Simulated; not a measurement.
A 94-atom cell of O vacancy + O vacancy in polar orthorhombic HfO2, charge +4, off equilibrium (a step of a relaxation). Level of theory: PBE, PAW (plane waves to 420 eV). 2×2×2 shifted k-points, no spin polarisation. The relaxation began from the geometry relaxed at the charge before, with small random moves.

```
94
Lattice="10.588 0.000 0.000 0.000 10.138 0.000 0.000 0.000 10.202" Properties=species:S:1:pos:R:3 pbc="T T T"
Hf    -0.226     1.209     1.716
Hf     2.533     1.342     3.838
Hf     2.855     3.817     1.423
Hf     5.151     3.708     3.882
O      0.835     0.254     3.176
O      1.383     2.498     2.139
O      3.352     4.681     3.218
O      3.434     2.379     0.010
O      4.091     2.336     2.578
O      4.609     4.673     0.613
Hf     0.150     1.384     6.419
Hf     2.627     1.373     8.679
Hf     2.832     3.752     6.375
Hf     5.114     3.772     8.965
O      0.787     0.419     8.392
O      1.217     2.717     5.018
O      1.407     2.815     7.751
O      1.963     0.403     5.763
O      3.380     4.752     8.190
O      3.879     2.339     5.129
O      4.107     2.371     7.644
O      4.570     4.727     5.688
Hf     0.185     6.432     1.308
Hf     2.466     6.392     3.930
Hf     2.947     8.564     1.402
Hf     5.154     8.767     3.901
O      0.761     5.340     3.076
O      1.337     7.879     0.083
O      1.447     7.735     2.630
O      1.895     5.349     0.507
O      3.401     9.778     3.096
O      3.956     7.331     0.046
O      4.097     7.360     2.588
O      4.350     9.882     0.514
Hf     0.156     6.470     6.453
Hf     2.490     6.425     8.933
Hf     2.836     8.787     6.384
Hf     5.141     8.768     8.949
O      0.697     5.472     8.252
O      1.232     7.797     5.157
O      1.430     7.837     7.698
O      1.882     5.409     5.691
O      3.427     9.783     8.163
O      3.876     7.402     5.132
O      4.073     7.422     7.691
O      4.585     9.796     5.647
Hf     5.476     1.283     1.373
Hf     7.740     1.377     3.916
Hf     8.079     3.746     1.344
Hf    10.345     3.844     3.978
O      6.061     0.301     3.127
O      6.409     2.667     0.065
O      6.709     2.714     2.613
O      7.221     0.303     0.593
O      8.643     4.794     3.117
O      9.204     2.336     0.129
O      9.260     2.469     2.760
O      9.908     4.690     0.595
Hf     5.494     1.317     6.408
Hf     7.761     1.349     8.994
Hf     8.057     3.701     6.444
Hf    10.287     3.839     8.934
O      6.033     0.328     8.226
O      6.518     2.718     5.164
O      6.712     2.731     7.723
O      7.235     0.327     5.671
O      8.643     4.750     8.243
O      9.148     2.356     5.218
O      9.355     2.355     7.739
O      9.835     4.772     5.719
Hf     5.541     6.377     1.306
Hf     7.750     6.439     3.903
Hf     8.151     8.751     1.296
Hf    10.436     8.740     3.909
O      6.007     5.413     3.131
O      6.551     7.817     0.051
O      6.761     7.804     2.596
O      7.256     5.411     0.560
O      8.853    10.010     2.951
O      9.219     7.393     0.042
O      9.390     7.448     2.610
O      9.990     9.755     0.561
Hf     5.462     6.412     6.422
Hf     7.768     6.481     8.961
Hf     8.123     8.802     6.457
Hf    10.454     8.812     8.963
O      6.022     5.419     8.259
O      6.513     7.793     5.166
O      6.709     7.809     7.701
O      7.208     5.406     5.696
O      8.705     9.823     8.253
O      9.157     7.454     5.154
O      9.350     7.429     7.704
O      9.888     9.824     5.689
```

Problem. Which atoms (counted from 1) feel the largest forces, and how much energy is released by the end of this relaxation?

Solution. 
```
atom     Fx     Fy     Fz  size (eV/Å)
----  -----  -----  -----  -----------
Hf1   -0.10  -0.24   0.04         0.26
O79    0.08   0.05  -0.16         0.18
```
Relaxation lowers the energy by 0.041 eV.
